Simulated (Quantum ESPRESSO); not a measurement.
## Worked example: self-consistent single point of zinc-blende AlN with one atom displaced (R3m, 2 atoms in the cell) in Quantum ESPRESSO

Method of the run: PBEsol, PseudoDojo standard norm-conserving (PBESOL) pseudopotentials (plane waves; Quantum ESPRESSO).

Input:

```fortran
&control
    calculation = 'scf'
    prefix = 'scf'
    outdir = './tmp'
    pseudo_dir = './'
    verbosity = 'high'
    tprnfor = .true.
    tstress = .true.
/
&system
    ibrav = 0
    nat = 2
    ntyp = 2
    ecutwfc = 85
    occupations = 'smearing'
    smearing = 'fd'
    degauss = 0.0036749
/
&electrons
    conv_thr = 1.0d-9
    mixing_beta = 0.7
/
ATOMIC_SPECIES
Al    26.9815  Al.upf
N     14.0070  N.upf
ATOMIC_POSITIONS crystal
Al    0.0065580000    0.0065580000    0.0065580000
N     0.2500000000    0.2500000000    0.2500000000
K_POINTS automatic
10 10 10  0 0 0
CELL_PARAMETERS angstrom
   0.0000000000     2.2009500000     2.2009500000
   2.2009500000     0.0000000000     2.2009500000
   2.2009500000     2.2009500000     0.0000000000
```

Output, abridged:

```
     Message from routine setup:
     using ibrav=0 with symmetry is DISCOURAGED, use correct ibrav instead
     G-vector sticks info
     --------------------
     sticks:   dense  smooth     PW     G-vecs:    dense   smooth      PW
     Sum         817     817    253                15185    15185    2637

     bravais-lattice index     =            0
     lattice parameter (alat)  =       5.8820  a.u.
     unit-cell volume          =     143.8988 (a.u.)^3
     number of atoms/cell      =            2
     number of atomic types    =            2
     number of electrons       =         8.00
     number of Kohn-Sham states=            8
     kinetic-energy cutoff     =      85.0000  Ry
     charge density cutoff     =     340.0000  Ry
     scf convergence threshold =      1.0E-09
     mixing beta               =       0.7000
     number of iterations used =            8  plain     mixing
     Exchange-correlation= PBESOL
                           (   1   4  10   8   0   0   0)

     crystal axes: (cart. coord. in units of alat)
               a(1) = (   0.000000   0.707107   0.707107 )
               a(2) = (   0.707107   0.000000   0.707107 )
               a(3) = (   0.707107   0.707107   0.000000 )

     reciprocal axes: (cart. coord. in units 2 pi/alat)
               b(1) = ( -0.707107  0.707107  0.707107 )
               b(2) = (  0.707107 -0.707107  0.707107 )
               b(3) = (  0.707107  0.707107 -0.707107 )

     ./Al.upf
     Pseudo is Norm-conserving + core correction, Zval =  3.0
     Using radial grid of 1876 points,  6 beta functions with:

     ./N.upf
     Pseudo is Norm-conserving + core correction, Zval =  5.0
     Using radial grid of 1058 points,  4 beta functions with:

     atomic species   valence    mass     pseudopotential
     Al                3.00    26.98150     Al( 1.00)
     N                 5.00    14.00700     N ( 1.00)

      6 Sym. Ops. (no inversion) found

   Cartesian axes

     site n.     atom                  positions (alat units)
         1        Al     tau(   1) = (   0.0092744   0.0092744   0.0092744  )
         2        N      tau(   2) = (   0.3535534   0.3535534   0.3535534  )

   Crystallographic axes

     site n.     atom                  positions (cryst. coord.)
         1        Al     tau(   1) = (  0.0065580  0.0065580  0.0065580  )
         2        N      tau(   2) = (  0.2500000  0.2500000  0.2500000  )

     number of k points=   116  Fermi-Dirac smearing, width (Ry)=  0.0037
                       cart. coord. in units 2pi/alat
        k(    1) = (   0.0000000   0.0000000   0.0000000), wk =   0.0020000
        k(    2) = (   0.0707107   0.0707107  -0.0707107), wk =   0.0120000
        k(    3) = (   0.1414214   0.1414214  -0.1414214), wk =   0.0120000
   [... 113 lines left out ...]

     Dense  grid:    15185 G-vectors     FFT dimensions: (  36,  36,  36)

     Initial potential from superposition of free atoms

     starting charge       7.9977, renormalised to       8.0000

     Self-consistent Calculation

     iteration #  1     ecut=    85.00 Ry     beta= 0.70
     Davidson diagonalization with overlap

---- Real-time Memory Report at c_bands before calling an iterative solver
            75 MiB given to the printing process from OS
            41 MiB allocation reported by mallinfo(arena+hblkhd)
------------------
     ethr =  1.00E-02,  avg # of iterations =  4.7

     total energy              =     -25.28405957 Ry
     estimated scf accuracy    <       0.56702744 Ry

     iteration #  2     ecut=    85.00 Ry     beta= 0.70
     Davidson diagonalization with overlap

---- Real-time Memory Report at c_bands before calling an iterative solver
            83 MiB given to the printing process from OS
            45 MiB allocation reported by mallinfo(arena+hblkhd)
------------------
     ethr =  7.09E-03,  avg # of iterations =  2.0

     total energy              =     -25.44722471 Ry
     estimated scf accuracy    <       0.42871042 Ry

     iteration #  3     ecut=    85.00 Ry     beta= 0.70
     Davidson diagonalization with overlap

---- Real-time Memory Report at c_bands before calling an iterative solver
            83 MiB given to the printing process from OS
            46 MiB allocation reported by mallinfo(arena+hblkhd)
------------------
     ethr =  5.36E-03,  avg # of iterations =  1.5

     total energy              =     -25.52257774 Ry
     estimated scf accuracy    <       0.00294247 Ry

   [... 5 blocks of this kind left out ...]

     iteration #  9     ecut=    85.00 Ry     beta= 0.70
     Davidson diagonalization with overlap

---- Real-time Memory Report at c_bands before calling an iterative solver
            86 MiB given to the printing process from OS
            49 MiB allocation reported by mallinfo(arena+hblkhd)
------------------
     ethr =  1.30E-10,  avg # of iterations =  3.9

     total energy              =     -25.52497203 Ry
     estimated scf accuracy    <          1.8E-09 Ry

     iteration # 10     ecut=    85.00 Ry     beta= 0.70
     Davidson diagonalization with overlap

---- Real-time Memory Report at c_bands before calling an iterative solver
            86 MiB given to the printing process from OS
            49 MiB allocation reported by mallinfo(arena+hblkhd)
------------------
     ethr =  2.29E-11,  avg # of iterations =  2.0

     End of self-consistent calculation

          k = 0.0000 0.0000 0.0000 (  1917 PWs)   bands (ev):

    -8.1962   6.4729   6.6965   6.6965  10.5348  18.8584  18.8584  18.8959

     occupation numbers
     1.0000   1.0000   1.0000   1.0000   0.0000   0.0000   0.0000   0.0000

          k = 0.0707 0.0707-0.0707 (  1901 PWs)   bands (ev):

    -8.0523   5.8323   6.4563   6.6436  11.2140  18.4506  18.9662  19.0483

     occupation numbers
     1.0000   1.0000   1.0000   1.0000   0.0000   0.0000   0.0000   0.0000

   [... 114 blocks of this kind left out ...]

     the Fermi energy is     8.8120 ev

!    total energy              =     -25.52497203 Ry
     estimated scf accuracy    <          7.9E-10 Ry
     smearing contrib. (-TS)   =      -0.00000000 Ry
     internal energy E=F+TS    =     -25.52497203 Ry

     The total energy is F=E-TS. E is the sum of the following terms:
     one-electron contribution =      -1.12814543 Ry
     hartree contribution      =       5.61248052 Ry
     xc contribution           =      -8.38151269 Ry
     ewald contribution        =     -21.62779443 Ry

     convergence has been achieved in  10 iterations

     Forces acting on atoms (cartesian axes, Ry/au):

     atom    1 type  1   force =    -0.01761580   -0.01761580   -0.01761580
     atom    2 type  2   force =     0.01761580    0.01761580    0.01761580

     Total force =     0.043150     Total SCF correction =     0.000001

          total   stress  (Ry/bohr**3)                   (kbar)     P=      -30.22
  -0.00020543   0.00014047   0.00014047          -30.22       20.66       20.66
   0.00014047  -0.00020543   0.00014047           20.66      -30.22       20.66
   0.00014047   0.00014047  -0.00020543           20.66       20.66      -30.22

   JOB DONE.
```

The run converged in 10 iterations.

The starting cell has typed, rounded lattice constants, without a prior relaxation at this level. Its lattice was rescaled by up to half a per cent. One atom was moved a little off its site on purpose, which lowers the zinc-blende symmetry to R3m. The stable form of AlN is wurtzite, not zinc blende. With a pressure of about -3 GPa the cell is away from its equilibrium volume at this level.
